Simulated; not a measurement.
Consider this model of liquid or glassy (it is in mid-quench) Si₃₀N₄₀Na. The frame is taken from the quench, at a set temperature of 2392 K (mean kinetic temperature of the ramp that ends there 2799 K), run with the CHGNet potential and a short-range wall. N atoms were pushed apart under 1.9 Å during the dynamics, to hinder bonds among them. The volume is set by the preparation, not predicted. It is a model cell: composition and starting density were chosen by hand, and all elements were melted together. Levels lie close to the Fermi energy in this frame, and no moments were tried. The stretch lasted under a few ps.

```yaml
crystal:
  lattice:
    - [9.29738, 0.00000, 0.00000]
    - [0.00000, 9.29738, 0.00000]
    - [0.00000, 0.00000, 9.29738]
  atoms:
    - { symbol: Si, position: [0.48501, 0.54684, 0.78852] }
    - { symbol: Si, position: [0.10216, 0.83383, 0.95345] }
    - { symbol: Si, position: [0.97001, 0.91495, 0.21396] }
    - { symbol: Si, position: [0.67730, 0.77011, 0.52974] }
    - { symbol: Si, position: [0.05045, 0.58184, 0.20508] }
    - { symbol: Si, position: [0.89231, 0.63990, 0.77298] }
    - { symbol: Si, position: [0.40717, 0.41862, 0.37067] }
    - { symbol: Si, position: [0.40461, 0.13053, 0.27229] }
    - { symbol: Si, position: [0.56646, 0.20950, 0.58710] }
    - { symbol: Si, position: [0.12704, 0.46045, 0.85815] }
    - { symbol: Si, position: [0.22692, 0.55146, 0.59056] }
    - { symbol: Si, position: [0.15581, 0.03347, 0.48631] }
    - { symbol: Si, position: [0.89873, 0.07462, 0.42259] }
    - { symbol: Si, position: [0.25073, 0.14092, 0.03657] }
    - { symbol: Si, position: [0.77277, 0.69084, 0.03261] }
    - { symbol: Si, position: [0.63975, 0.85253, 0.81555] }
    - { symbol: Si, position: [0.64510, 0.95343, 0.19149] }
    - { symbol: Si, position: [0.78815, 0.07699, 0.70100] }
    - { symbol: Si, position: [0.14523, 0.32785, 0.33925] }
    - { symbol: Si, position: [0.27747, 0.45667, 0.05891] }
    - { symbol: Si, position: [0.72975, 0.47752, 0.56288] }
    - { symbol: Si, position: [0.46273, 0.96231, 0.51463] }
    - { symbol: Si, position: [0.04758, 0.23463, 0.65631] }
    - { symbol: Si, position: [0.96723, 0.73470, 0.51209] }
    - { symbol: Si, position: [0.58386, 0.43250, 0.06542] }
    - { symbol: Si, position: [0.54561, 0.15581, 0.98125] }
    - { symbol: Si, position: [0.80683, 0.53470, 0.28530] }
    - { symbol: Si, position: [0.79169, 0.35479, 0.85060] }
    - { symbol: Si, position: [0.23978, 0.77528, 0.74119] }
    - { symbol: Si, position: [0.31199, 0.06352, 0.78288] }
    - { symbol: N, position: [0.79555, 0.86773, 0.68923] }
    - { symbol: N, position: [0.97770, 0.43033, 0.25534] }
    - { symbol: N, position: [0.87220, 0.58458, 0.59315] }
    - { symbol: N, position: [0.64628, 0.04605, 0.84078] }
    - { symbol: N, position: [0.21071, 0.22502, 0.20706] }
    - { symbol: N, position: [0.29800, 0.01298, 0.38871] }
    - { symbol: N, position: [0.04244, 0.19677, 0.45472] }
    - { symbol: N, position: [0.04425, 0.75471, 0.80606] }
    - { symbol: N, position: [0.74036, 0.13520, 0.54035] }
    - { symbol: N, position: [0.31613, 0.60808, 0.73460] }
    - { symbol: N, position: [0.15536, 0.31776, 0.98131] }
    - { symbol: N, position: [0.82215, 0.02957, 0.24716] }
    - { symbol: N, position: [0.67697, 0.27430, 0.98940] }
    - { symbol: N, position: [0.47342, 0.26248, 0.42964] }
    - { symbol: N, position: [0.58127, 0.62235, 0.52554] }
    - { symbol: N, position: [0.14481, 0.39495, 0.69669] }
    - { symbol: N, position: [0.58062, 0.40323, 0.71667] }
    - { symbol: N, position: [0.94295, 0.79546, 0.07632] }
    - { symbol: N, position: [0.48000, 0.02468, 0.15445] }
    - { symbol: N, position: [0.93529, 0.47196, 0.83950] }
    - { symbol: N, position: [0.44116, 0.47537, 0.95016] }
    - { symbol: N, position: [0.01541, 0.93776, 0.40381] }
    - { symbol: N, position: [0.70155, 0.40017, 0.41734] }
    - { symbol: N, position: [0.90324, 0.20213, 0.76825] }
    - { symbol: N, position: [0.67868, 0.66684, 0.85397] }
    - { symbol: N, position: [0.29982, 0.88479, 0.88762] }
    - { symbol: N, position: [0.11859, 0.00879, 0.04548] }
    - { symbol: N, position: [0.15138, 0.70181, 0.55875] }
    - { symbol: N, position: [0.43169, 0.09878, 0.64977] }
    - { symbol: N, position: [0.37898, 0.17935, 0.91227] }
    - { symbol: N, position: [0.57697, 0.88004, 0.36649] }
    - { symbol: N, position: [0.16300, 0.60564, 0.07752] }
    - { symbol: N, position: [0.22277, 0.45240, 0.44351] }
    - { symbol: N, position: [0.51872, 0.83083, 0.67200] }
    - { symbol: N, position: [0.65718, 0.84448, 0.05385] }
    - { symbol: N, position: [0.45183, 0.39808, 0.18722] }
    - { symbol: N, position: [0.71861, 0.52972, 0.11921] }
    - { symbol: N, position: [0.94028, 0.69859, 0.32097] }
    - { symbol: N, position: [0.16618, 0.10604, 0.67490] }
    - { symbol: N, position: [0.43873, 0.59517, 0.42525] }
    - { symbol: Na, position: [0.31296, 0.77323, 0.23400] }
```

These are PBE, scalar-relativistic without spin-orbit coupling (plane waves to 420 eV, PAW) values and carry that method's errors. Sampling: the zone centre alone; Fermi-Dirac width 0.1 eV; no spin polarisation, though the count of electrons is odd. One k-point is coarse where levels lie close to the Fermi energy, as here: forces can move by some tenths of an eV/Å on a denser mesh.

What static pressure (without the ions' kinetic part) does the frame have on this sampling and cutoff?

0.94 GPa

Give the forces on the atoms.


```json
[
 {"atom": "Si1", "Fx": "0.91", "Fy": "0.41", "Fz": "0.36"},
 {"atom": "Si2", "Fx": "-0.80", "Fy": "3.19", "Fz": "4.15"},
 {"atom": "Si3", "Fx": "-0.87", "Fy": "0.10", "Fz": "-1.32"},
 {"atom": "Si4", "Fx": "-1.27", "Fy": "4.73", "Fz": "-0.19"},
 {"atom": "Si5", "Fx": "-1.77", "Fy": "2.16", "Fz": "2.34"},
 {"atom": "Si6", "Fx": "-1.32", "Fy": "1.27", "Fz": "0.47"},
 {"atom": "Si7", "Fx": "2.35", "Fy": "2.30", "Fz": "0.33"},
 {"atom": "Si8", "Fx": "-3.33", "Fy": "3.62", "Fz": "5.77"},
 {"atom": "Si9", "Fx": "-1.27", "Fy": "2.45", "Fz": "-0.61"},
 {"atom": "Si10", "Fx": "-1.97", "Fy": "-2.45", "Fz": "1.37"},
 {"atom": "Si11", "Fx": "0.31", "Fy": "-4.91", "Fz": "-0.20"},
 {"atom": "Si12", "Fx": "-0.49", "Fy": "1.75", "Fz": "1.92"},
 {"atom": "Si13", "Fx": "-5.70", "Fy": "2.88", "Fz": "-1.93"},
 {"atom": "Si14", "Fx": "-5.91", "Fy": "3.26", "Fz": "1.46"},
 {"atom": "Si15", "Fx": "-2.29", "Fy": "3.27", "Fz": "-0.75"},
 {"atom": "Si16", "Fx": "0.28", "Fy": "2.08", "Fz": "0.65"},
 {"atom": "Si17", "Fx": "1.66", "Fy": "-1.26", "Fz": "3.81"},
 {"atom": "Si18", "Fx": "-1.49", "Fy": "-4.05", "Fz": "4.33"},
 {"atom": "Si19", "Fx": "-5.66", "Fy": "-0.18", "Fz": "-0.44"},
 {"atom": "Si20", "Fx": "2.97", "Fy": "-2.33", "Fz": "-0.60"},
 {"atom": "Si21", "Fx": "-4.05", "Fy": "2.32", "Fz": "2.90"},
 {"atom": "Si22", "Fx": "-0.04", "Fy": "-2.65", "Fz": "0.35"},
 {"atom": "Si23", "Fx": "0.47", "Fy": "3.70", "Fz": "0.31"},
 {"atom": "Si24", "Fx": "0.53", "Fy": "-0.62", "Fz": "-2.34"},
 {"atom": "Si25", "Fx": "-2.58", "Fy": "-2.03", "Fz": "-0.80"},
 {"atom": "Si26", "Fx": "1.69", "Fy": "-4.57", "Fz": "-2.91"},
 {"atom": "Si27", "Fx": "0.03", "Fy": "-4.52", "Fz": "3.10"},
 {"atom": "Si28", "Fx": "0.22", "Fy": "-2.68", "Fz": "-0.44"},
 {"atom": "Si29", "Fx": "-0.90", "Fy": "-0.51", "Fz": "-1.65"},
 {"atom": "Si30", "Fx": "1.08", "Fy": "-1.32", "Fz": "-0.59"},
 {"atom": "N31", "Fx": "0.56", "Fy": "0.70", "Fz": "-1.01"},
 {"atom": "N32", "Fx": "0.40", "Fy": "-1.57", "Fz": "0.69"},
 {"atom": "N33", "Fx": "1.00", "Fy": "1.82", "Fz": "1.29"},
 {"atom": "N34", "Fx": "0.56", "Fy": "0.09", "Fz": "0.37"},
 {"atom": "N35", "Fx": "3.97", "Fy": "-1.76", "Fz": "1.65"},
 {"atom": "N36", "Fx": "4.28", "Fy": "-1.36", "Fz": "-0.16"},
 {"atom": "N37", "Fx": "0.08", "Fy": "1.08", "Fz": "1.14"},
 {"atom": "N38", "Fx": "1.29", "Fy": "-0.74", "Fz": "-0.71"},
 {"atom": "N39", "Fx": "-0.65", "Fy": "-0.27", "Fz": "-1.55"},
 {"atom": "N40", "Fx": "2.40", "Fy": "-0.45", "Fz": "2.04"},
 {"atom": "N41", "Fx": "1.66", "Fy": "2.98", "Fz": "0.22"},
 {"atom": "N42", "Fx": "-0.25", "Fy": "-0.29", "Fz": "0.76"},
 {"atom": "N43", "Fx": "0.63", "Fy": "4.03", "Fz": "1.18"},
 {"atom": "N44", "Fx": "-0.30", "Fy": "-3.17", "Fz": "-1.07"},
 {"atom": "N45", "Fx": "-1.64", "Fy": "-3.77", "Fz": "-1.87"},
 {"atom": "N46", "Fx": "0.50", "Fy": "-0.25", "Fz": "-4.12"},
 {"atom": "N47", "Fx": "4.24", "Fy": "-2.34", "Fz": "-2.98"},
 {"atom": "N48", "Fx": "0.74", "Fy": "-1.72", "Fz": "-2.53"},
 {"atom": "N49", "Fx": "0.87", "Fy": "3.17", "Fz": "-3.54"},
 {"atom": "N50", "Fx": "-1.98", "Fy": "1.51", "Fz": "2.74"},
 {"atom": "N51", "Fx": "0.18", "Fy": "1.79", "Fz": "0.06"},
 {"atom": "N52", "Fx": "1.84", "Fy": "-1.99", "Fz": "2.33"},
 {"atom": "N53", "Fx": "2.66", "Fy": "0.01", "Fz": "-6.44"},
 {"atom": "N54", "Fx": "-0.87", "Fy": "1.31", "Fz": "0.43"},
 {"atom": "N55", "Fx": "1.66", "Fy": "-1.14", "Fz": "-0.41"},
 {"atom": "N56", "Fx": "-1.81", "Fy": "-0.41", "Fz": "-3.27"},
 {"atom": "N57", "Fx": "-0.93", "Fy": "-2.42", "Fz": "1.00"},
 {"atom": "N58", "Fx": "-2.81", "Fy": "5.25", "Fz": "-0.87"},
 {"atom": "N59", "Fx": "1.81", "Fy": "-0.56", "Fz": "-1.88"},
 {"atom": "N60", "Fx": "-0.18", "Fy": "-1.09", "Fz": "0.58"},
 {"atom": "N61", "Fx": "0.40", "Fy": "1.08", "Fz": "3.00"},
 {"atom": "N62", "Fx": "3.65", "Fy": "0.80", "Fz": "-1.72"},
 {"atom": "N63", "Fx": "1.15", "Fy": "-3.23", "Fz": "-5.10"},
 {"atom": "N64", "Fx": "-0.68", "Fy": "0.92", "Fz": "-2.98"},
 {"atom": "N65", "Fx": "1.06", "Fy": "-2.55", "Fz": "-1.26"},
 {"atom": "N66", "Fx": "-3.19", "Fy": "-0.42", "Fz": "1.12"},
 {"atom": "N67", "Fx": "3.54", "Fy": "4.02", "Fz": "1.66"},
 {"atom": "N68", "Fx": "-0.86", "Fy": "-1.17", "Fz": "-0.26"},
 {"atom": "N69", "Fx": "0.73", "Fy": "-4.03", "Fz": "-0.96"},
 {"atom": "N70", "Fx": "2.65", "Fy": "0.52", "Fz": "3.16"},
 {"atom": "Na71", "Fx": "0.87", "Fy": "0.23", "Fz": "0.43"}
]
```
(forces in eV/Å)
